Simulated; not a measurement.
MoSi2, response to strain

Base system: MoSi2 (space group I4/mmm, No. 139; a = 3.2169 Å, c = 7.8748 Å; relaxed with 0.1 eV smearing). Axes: x, y, z lie along a, b, c of the conventional cell.

Strains are applied to the cell and any free atomic positions relax; under biaxial strain the out-of-plane vector relaxes too.

Levels (PAW, earlier PAW set): PBE (420 eV, no SOC); r2SCAN (500 eV, spin-orbit coupling left out); PBE+SOC (420 eV, spin-orbit coupling included).

Pressures by level, all at the geometries relaxed with PBE:

```tsv
case	PBE	r2SCAN	PBE+SOC
base	0.0 GPa	-3.6 GPa	0.0 GPa
biaxial strain +0.84 %, plane normal [001], relaxed out of plane	-2.5 GPa	-6.0 GPa	-2.5 GPa
biaxial strain +3.64 %, plane normal [001], relaxed out of plane	-9.7 GPa	-13.1 GPa	-9.7 GPa
uniaxial strain ε_xx = +0.47 %	-0.9 GPa	-4.5 GPa	-0.9 GPa
uniaxial strain ε_xx = +1.91 %	-3.5 GPa	-7.0 GPa	-3.5 GPa
uniaxial strain ε_xx = +5.48 %	-9.1 GPa	-12.5 GPa	-9.1 GPa
```

Single points use the geometry relaxed with PBE. Their cutoffs differ, which shifts pressures a little. The spin-orbit shifts are approximate. No phonon test of stability was made. The runs without spin-orbit coupling are not spin-polarised.
